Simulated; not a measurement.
The reference is SnS2 in the CdI2 type structure (space group P-3m1, No. 164; layered, stacked along the Cartesian z axis).

```yaml
crystal:
  lattice:
    - [3.66939, 0.00000, 0.00000]
    - [-1.83470, 3.17779, 0.00000]
    - [0.00000, 0.00000, 5.80621]
  atoms:
    - { symbol: Sn, position: [0.00000, 0.00000, 0.00000] }
    - { symbol: S, position: [0.33333, 0.66667, 0.25460] }
    - { symbol: S, position: [0.66667, 0.33333, 0.74540] }
```

Cartesian axes are those of the cell as printed.

The values are results of Kohn–Sham DFT with the PBE-D3(BJ) functional, run with PAW and 420 eV plane waves, without spin-orbit coupling, not measurements.

Base values:

The smallest direct gap is 1.70 eV and the gap character comes out as indirect, K–Γ (87 % along) → k = (0, 0.400, 1/3) in the run's primitive reciprocal basis.

It is then changed as follows: biaxial strain +2.30 %, plane normal [001], relaxed out of plane (Cartesian); in-plane vectors clamped, the third vector and the atoms free.

How does this affect the smallest direct gap, gap character and ratio −ε⊥/ε∥?

The smallest direct gap falls by 0.60 eV, from 1.70 eV to 1.10 eV; the gap character changes from indirect, K–Γ (87 % along) → k = (0, 0.400, 1/3) in the run's primitive reciprocal basis to indirect, Γ → the same k-point as before (only the valence-band maximum moves); the ratio −ε⊥/ε∥ comes out as 1.00.

Stability against distortions was not tested.
